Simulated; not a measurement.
Consider this model of amorphous Ge12Sb12Te30B3.

```
BGe4Sb4Te10
1.0
   10.54858    -1.10528    -0.97162
   -1.10528    12.63459     0.57250
   -0.97162     0.57250    12.44790
Ge Sb Te B
12 12 30 3
Direct
  0.25268   0.59279   0.45012
  0.53785   0.86758   0.80048
  0.60480   0.58448   0.17559
  0.30163   0.08177   0.12329
  0.00166   0.63371   0.23707
  0.62948   0.19506   0.90315
  0.95444   0.40890   0.89390
  0.73705   0.34412   0.27907
  0.67076   0.48585   0.00976
  0.62401   0.72419   0.44493
  0.69130   0.76134   0.64649
  0.92546   0.20868   0.53392
  0.35813   0.92016   0.91142
  0.22981   0.92565   0.38595
  0.13548   0.90278   0.73539
  0.80052   0.69672   0.92475
  0.23573   0.63998   0.67538
  0.47509   0.57807   0.80708
  0.91040   0.49006   0.54579
  0.32069   0.39441   0.04722
  0.30894   0.27826   0.41808
  0.98326   0.14296   0.80088
  0.39049   0.07150   0.64319
  0.61862   0.00373   0.24258
  0.77486   0.97047   0.56623
  0.67168   0.06063   0.73806
  0.67976   0.97177   0.03446
  0.79760   0.74883   0.14790
  0.48105   0.53025   0.58404
  0.15566   0.57954   0.94156
  0.07288   0.94520   0.17120
  0.70294   0.40932   0.80663
  0.85678   0.17082   0.30585
  0.48450   0.10765   0.42917
  0.29577   0.51386   0.22865
  0.89571   0.20274   0.99210
  0.66953   0.54111   0.38845
  0.42663   0.78105   0.29345
  0.80826   0.88231   0.36439
  0.08171   0.38609   0.72393
  0.90054   0.44981   0.13205
  0.07637   0.38998   0.41160
  0.96278   0.91543   0.88706
  0.40495   0.82954   0.59592
  0.25458   0.16356   0.90505
  0.42654   0.71245   0.00465
  0.13064   0.74906   0.08141
  0.13907   0.08042   0.49535
  0.54840   0.27506   0.09964
  0.38293   0.28967   0.67016
  0.71144   0.29441   0.54661
  0.17958   0.23270   0.18137
  0.89211   0.64184   0.70862
  0.03027   0.74319   0.47262
  0.44047   0.65502   0.18393
  0.07171   0.74272   0.65737
  0.62640   0.73409   0.80142
```

Computed with PBE-D3(BJ), scalar-relativistic without spin-orbit coupling, PAW (unnamed code default set, large-core Te) (plane waves to 420 eV). Neutral PBE cell, for pressure and levels: sampling: a 2×2×2 Γ-centred mesh; Fermi-Dirac width 0.05 eV; collinear spin, started from a total moment of 1 μB.

Preparation: random packing, a CHGNet melt and quench, and a DFT relaxation. The hot cell started wider than the set density and was brought back towards it in steps. It is the lowest in DFT energy of 3 quenches. It is a model cell: composition and starting density were chosen by hand, and all elements were melted together. The geometry includes D3(BJ) dispersion. Its density started from a set value of 5.77 and ended at 6.31 g/cm³. The simulated quench (nominally 150 K/ps over its main leg) is rapid and tends to freeze in more defects than a deposited or slowly cooled glass has. Values belong to this one cell and scatter from quench to quench. Volume and shape were free in the relaxation.

Task: Give the pressure and the spacing of the highest filled and lowest empty levels.

Result: 
```yaml
Pressure on a 2×2×2 Γ-centred mesh: 0.33 GPa
Largest force and stress component on that mesh (the relaxation ran on one k-point at (1/4, 1/4, 1/4)): 0.46 eV/Å and 0.6 GPa
Gap on a 2×2×2 Γ-centred mesh (PBE): none (the levels overlap by 0.14 eV)
net_moment: 0.00 μB
```

The levels at the Fermi energy are partly filled. The cell holds an odd number of electrons, so without a net moment it can't have a gap. A closed spacing in one fast-quenched cell at PBE doesn't show the material to be a metal.

Cut-offs for bonds: Ge-Ge 2.85 Å, Ge-Sb 3.11 Å, Ge-Te 3.04 Å, Ge-B 2.45 Å, Sb-Sb 3.18 Å, Sb-Te 3.36 Å, Sb-B 2.68 Å, Te-Te 3.31 Å, Te-B 2.66 Å, B-B 2.02 Å.

A PBE run on the one k-point at (1/4, 1/4, 1/4), with a smearing of 0.01 eV and spin started on atoms that lack a bond or may hold spare charge, kept a net moment of 0.96 μB. Its energy can't be compared with that on the 2×2×2 mesh, so which spin state is lower stays open.
